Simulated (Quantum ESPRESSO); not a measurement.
Quantum ESPRESSO 7.5, DFT, PBE, plane waves, SSSP 1.1.2 efficiency PBE: Al(111) slab of 3 layers, 1x1, atoms displaced, unrelaxed, 3 atoms. Basis and mesh were picked for this test and aren't claimed converged.

| Item | Value |
|---|---|
| cell | 2.86, 2.86, 20.68 Å; 90, 90, 60° |
| distance to the nearest atom | 2.84 to 2.86 Å |
| task | scf |
| k mesh | 14×14×1 |
| ecutwfc | 45 Ry |
| ecutrho | 360 Ry |
| occupations | smearing |
| smearing | mv |
| degauss | 0.02 Ry |
| conv_thr | 3e-09 Ry |
| tprnfor | true |
| tstress | false |
| k-point pools (-nk) | 8 |
| diagonalization | david (default) |
| k-points computed | 100 |
| bands | 9 |
| electrons | 9 |
| G-vectors of the density | 114415 |
| FFT grid | 36×36×240 |

Settings of this run: mixing_mode = TF, mixing_beta = 0.4, mixing_ndim = 8; 8 ranks.

| SCF iteration | band solver's avg # of iterations (first pass) | estimated scf accuracy (Ry) |
|---|---|---|
| 1 | 4.1 | 0.17361908 |
| 2 | 1.4 | 0.09756524 |
| 3 | 1.8 | 0.01119726 |
| 4 | 5.4 | 0.00986776 |
| 5 | 1.7 | 0.00557357 |
| 6 | 4.1 | 0.00580795 |
| 7 | 1.2 | 0.00340352 |
| 8 | 3.2 | 0.00205545 |
| 9 | 1.2 | 0.00127816 |
| 10 | 3.7 | 0.00149061 |
| 11 | 1.6 | 0.00109569 |
| 12 | 5.0 | 0.00068716 |
| 13 | 3.5 | 0.00082573 |
| 14 | 2.0 | 0.00016624 |
| 15 | 4.1 | 0.00003267 |
| 16 | 4.2 | 0.00000622 |
| 17 | 3.3 | 0.00000143 |
| 18 | 3.8 | 0.00000040 |
| 19 | 2.8 | 0.00000005 |
| 20 | 4.5 | 0.00000003 |
| 21 | 1.9 | 2.0E-09 |

It converged after 21 SCF iterations.

**Question.** Which change of one setting makes this cycle converge in far fewer steps?

**Answer.** One answer among several that fit: mixing_mode = plain (11 SCF iterations), all else kept. The other changes of this size gave: mixing_mode = local-TF (14); mixing_beta = 1 (15); mixing_beta = 0.7 (16); mixing_beta = 0.2 (29); mixing_beta = 0.1 (38). The first change moves the result by: energy equal as printed, forces (largest component) 0.030 meV/Å. Counts are of single runs.
